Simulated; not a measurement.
zinc blende GaN, (001) cell, strained to AlN (GaN held in this type, which need not be the stable form; held in plane at the lattice of AlN): strain -3.20 and -3.20 % in plane, +3.18 % along the normal after relaxing.

```xyz
4
Lattice="3.1135 0.0000 0.0000 0.0000 3.1135 0.0000 0.0000 0.0000 4.6934" Properties=species:S:1:pos:R:3 pbc="T T T"
Ga     0.0000     0.0000     0.0000
N      1.5567     0.0000     1.1734
Ga     1.5567     1.5567     2.3467
N      0.0000     1.5567     3.5201
```

Methods: PBE (plane waves to 420 eV, PAW); r2SCAN (plane waves to 500 eV, PAW); HSE06 (plane waves to 420 eV, PAW). Geometries and values that name no level are of the first. Scalar-relativistic, without spin–orbit coupling; PBE gaps are too small against experiment. Its k-point mesh 10×10×7, Fermi–Dirac width 0.01 eV. HSE06 ran on meshes of its own (6×6×4); its edges and gaps are taken over the mesh and over extra points off it, mostly where PBE has its edges.

All levels ran on one geometry.

| level | mesh | gap (eV) | valence edge over the mean potential (eV) | conduction edge (eV) |
|---|---|---|---|---|
| PBE | 10×10×7 | 1.63 | 4.55 | 6.17 |
| r2SCAN | 10×10×7 | 2.04 | 4.27 | 6.31 |
| HSE06 | 6×6×4 | 2.87 | 3.71 | 6.59 |
